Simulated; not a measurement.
## A computed series for MgO: point defects

Base system: an 8-atom supercell of MgO in the rock salt structure (space group Fm-3m, No. 225; a = 4.254 Å) at its relaxed geometry.

One neutral defect a cell, atoms relaxed at fixed cell.

Computed with PBE (plane waves to 420 eV, PAW, no SOC), earlier PAW set.

```json
[
 {"change": "perfect supercell", "largest displacement of a host atom from its site in the perfect cell": "–", "pressure": "0.0 GPa"},
 {"change": "Nb on a Mg site, symmetric start", "largest displacement of a host atom from its site in the perfect cell": "0.00 Å", "pressure": "14.5 GPa"},
 {"change": "Mg vacancy", "largest displacement of a host atom from its site in the perfect cell": "0.00 Å", "pressure": "-3.6 GPa"},
 {"change": "O interstitial (started 1.66 Å from the nearest host atom)", "largest displacement of a host atom from its site in the perfect cell": "0.69 Å", "pressure": "36.0 GPa"}
]
```

Other magnetic orders, which the real material may have, were not ruled out. In so small a cell the defect repeats every few ångströms: this is an ordered compound, not a dilute defect. With Nb or a vacancy on the Mg site, every host atom lies midway between two copies of the defect, so the pulls on it cancel and the displacement of 0.00 Å comes from the small cell; around a dilute defect the neighbours can move. A case with no gap was solved on a k-mesh chosen for an insulator, which is coarse for it. Defects with a symmetric start kept the site's symmetry and may sit on a saddle; the others started slightly shaken. Starting moments died away, wholly or in part, for O interstitial (started 1.66 Å from the nearest host atom); another magnetic solution may exist. No Hubbard U is applied, and correlation can decide whether such a compound is a metal.

The program is a code for electronic structure.
